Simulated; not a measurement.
The parent structure is TlBiS$_{2}$ (space group R-3m, No. 166; a = 4.157 Å, c = 22.334 Å (hexagonal axes)). Axes: x lies along a and z along c of the hexagonal cell.

Computed with an electronic-structure code, PBE, PAW, cutoff 420 eV, no spin-orbit coupling.

Strains are applied to the cell and any free atomic positions relax.

One change was made to it. Results:

The energy rises by 4.3 meV/atom; the pressure (mean of the normal stresses, compression positive) goes from zero to -1.03 GPa; the hole mass changes from 0.25 mₑ along c, 0.23 mₑ across (at Γ) to 0.33 mₑ along z, 0.30 mₑ across (at Γ); the band gap goes up by 0.195 eV (0.50 eV → 0.69 eV).

**Question.** Which of these changes matches the shifts?
A) uniaxial strain ε_zz = +2.40 %
B) uniaxial strain ε_zz = +0.60 %
C) uniaxial strain ε_zz = +3.00 %
D) uniaxial strain ε_zz = +1.80 %

**Answer.** C, uniaxial strain ε_zz = +3.00 %. For comparison, the energy relative to the base in the other runs: uniaxial strain ε_zz = +2.40 % gives +2.8 meV/atom; uniaxial strain ε_zz = +0.60 % gives +0.2 meV/atom; uniaxial strain ε_zz = +1.80 % gives +1.6 meV/atom.

With Bi and Tl present, leaving out spin-orbit coupling can change the band edges. Masses are band curvatures over ±0.01 Å⁻¹ around the edge. No phonon test of stability was made.
